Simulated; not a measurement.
Start of a relaxation of wurtzite AlN (0 0 1) on corundum In2O3 (0 0 1) (film strained to the substrate, faces as cut), prepared with a machine-learned potential:

```xyz
66
Lattice="5.5757 0.0000 -0.0220 2.7879 4.8287 0.0010 0.3465 -2.3343 29.8661" Properties=species:S:1:pos:R:3 pbc="T T T"
In     5.7012     3.3115     2.8096
In     5.7002     0.0896     3.2031
In     2.9211     1.7178     1.4258
In     2.9064     1.6857     5.1721
O      6.5065     1.8201     4.3540
O      4.9025     1.6121     1.8365
O      3.7843    -0.0847     4.3631
O      7.5728     3.4691     1.8357
O      4.0062     3.3295     4.3605
O      1.8520     0.0458     1.8639
In     5.6911     0.0654     7.5984
In     2.9046     1.6716     8.3476
In     5.6899     3.2914     5.8793
In     5.6973     3.2827    10.1221
O      3.7357     3.4357     9.3221
O      7.6278     3.1020     6.8353
O      6.5345     1.5122     9.3063
O      2.0929     0.2265     6.8527
O      4.0298     0.0676     9.3149
O      4.5631     1.7048     6.8464
In     2.9274     1.6505    12.8387
In     5.7156     3.2824    13.2389
In     5.7084     0.0589    10.7499
In     5.6530     0.0505    14.1110
O      3.5957     0.1528    14.3129
O      2.0486    -0.0875    11.8145
O      3.9147     3.0389    14.3928
O      4.8897     1.7710    11.8584
O      6.8282     1.8152    14.3691
O      7.4533     3.3055    11.8633
Al     3.9390     0.0487    16.7594
Al     3.9499     3.1979    16.2802
Al     6.7682     1.6980    16.2582
Al     5.7985     0.0259    19.2195
Al     5.7923     3.2142    18.7175
Al     3.0049     1.6680    18.7491
N      3.9758     0.0239    18.8404
N      3.9657     3.2376    19.1896
N      6.7436     1.6475    19.1727
N      5.7982     0.0426    16.3392
N      5.7687     3.2180    16.7670
N      2.9795     1.6912    16.8237
Al     3.9381     0.0227    21.5100
Al     1.1994    -1.6261    21.1562
Al     6.7727     1.6724    21.1377
Al     5.8561     0.0162    23.5951
Al     3.0243    -1.6222    23.5089
Al     3.0236     1.6570    23.5201
N      3.9852     0.0165    23.5867
N      1.1753    -1.5801    23.7015
N      6.7527     1.6124    23.6882
N      5.8094     0.0227    21.2879
N      3.0367    -1.5841    21.4793
N      3.0357     1.6284    21.4821
Al     3.9673     0.0106    25.7448
Al     1.1870    -1.6042    25.7588
Al     6.7659     1.6219    25.7461
Al     5.8332     0.0021    27.8527
Al     3.0467    -1.6103    27.8290
Al     3.0488     1.6118    27.8610
N      3.9751    -0.0002    28.0283
N      1.1888    -1.6067    27.9600
N      6.7652     1.6100    27.9414
N      5.8121     0.0093    25.7817
N      3.0547    -1.5849    25.7914
N      3.0554     1.6038    25.7999
```

Calculation: PBE (plane waves to 420 eV, PAW). Spin–orbit coupling is left out; the runs are not spin-polarised. Its k-point mesh 5×5×1, Fermi–Dirac width 0.05 eV.

Held fixed: cell quantities a, b, gamma; free forces relaxed under 0.04 eV/Å.

Task: What does it relax into, and how much energy is released?

Result: The energy falls by 1.862 eV, and the end has space group P1.

```xyz
66
Lattice="5.5754 -0.0005 0.0583 2.7876 4.8281 0.0827 0.7779 -2.0782 30.0457" Properties=species:S:1:pos:R:3 pbc="T T T"
In     6.0163     3.6131     2.7718
In     6.0128     0.3886     3.1454
In     3.2494     2.0214     1.1564
In     3.2012     1.9767     5.0440
O      6.7895     2.0977     4.3904
O      5.1712     1.9242     1.8955
O      4.1059     0.1976     4.3458
O      7.9238     3.7291     1.9422
O      4.3122     3.6524     4.3842
O      2.1963     0.3835     1.8406
In     5.9596     0.3233     7.4653
In     3.1724     1.9383     8.2679
In     5.9825     3.5728     5.8436
In     5.8927     3.5726     9.9934
O      3.9517     3.7271     9.2576
O      7.9010     3.3576     6.8600
O      6.8324     1.8193     9.3377
O      2.3918     0.4918     6.8077
O      4.3128     0.3435     9.2805
O      4.8491     1.9908     6.8453
In     3.2628     1.8284    12.7948
In     6.0266     3.4733    13.2120
In     5.9986     0.3375    10.6997
In     5.9133     0.1241    14.0525
O      3.8668     0.3303    14.2196
O      2.3751     0.1468    11.7015
O      4.2527     3.1737    14.3650
O      5.2220     2.0499    11.7900
O      7.0626     1.9016    14.3024
O      8.0042     3.7162    12.2237
Al     4.2312     0.1326    16.8083
Al     4.2364     3.2886    16.2471
Al     7.0410     1.7801    16.2221
Al     5.9863     0.0884    19.4364
Al     6.0278     3.2700    18.7756
Al     3.2310     1.7493    18.7459
N      4.2159     0.0949    18.8087
N      4.2090     3.2764    19.3606
N      6.9894     1.7333    19.3810
N      6.0757     0.1264    16.3044
N      6.0418     3.2844    16.8153
N      3.2363     1.7893    16.8074
Al     4.1875     0.0579    21.9473
Al     1.4096    -1.5869    21.2346
Al     6.9813     1.7202    21.3339
Al     6.0401     0.0298    24.3503
Al     3.1430    -1.6575    23.7723
Al     3.1447     1.7332    23.8079
N      4.1366     0.0353    24.0055
N      1.3370    -1.5905    24.2218
N      6.9128     1.6531    24.3107
N      5.9879     0.0631    21.4270
N      3.2205    -1.5677    21.8186
N      3.2220     1.6879    21.8501
Al     4.0145     0.0123    26.0315
Al     1.3026    -1.6412    26.3322
Al     6.8790     1.6580    26.4109
Al     5.8881    -0.0151    28.5037
Al     3.1074    -1.6172    28.4629
Al     3.1072     1.5868    28.4999
N      4.0395    -0.0217    29.0250
N      1.2381    -1.6150    28.4911
N      6.8132     1.5837    28.6195
N      5.8588     0.0122    26.3722
N      3.1779    -1.5392    26.4785
N      3.1711     1.5489    26.5140
```
